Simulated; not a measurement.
## Effect of P = 3 GPa on B

The parent structure is a hypothetical form of B, relaxed from a generated prototype cell (space group Cmce, No. 64; a = 2.938 Å, b = 5.324 Å, c = 3.264 Å). It is not ordinary boron, which is built of icosahedra and is a semiconductor.

Perturbation: cell and atoms relaxed at P = 3 GPa.

The values are results of PBE/PAW, without spin-orbit coupling, not measurements. Γ-centred 13×13×10 mesh, Fermi–Dirac width 0.05 eV.

```yaml
volume_per_atom: 6.31 Å³ (base 6.38 Å³)
density: 2.84 g/cm³ (base 2.81 g/cm³)
shortest_interatomic_distance: 1.756 Å (base 1.762 Å)
band_gap: zero (base zero)
```

Final structure:

```yaml
crystal:
  lattice:
    - [1.46356, -2.65258, 0.00000]
    - [1.46356, 2.65258, 0.00000]
    - [0.00000, 0.00000, 3.25108]
  atoms:
    - { symbol: B, position: [0.34396, 0.65604, 0.59002] }
    - { symbol: B, position: [0.65604, 0.34396, 0.40998] }
    - { symbol: B, position: [0.84396, 0.15604, 0.90998] }
    - { symbol: B, position: [0.15604, 0.84396, 0.09002] }
```

Each relaxation kept the symmetry of its starting cell; stability was not tested.
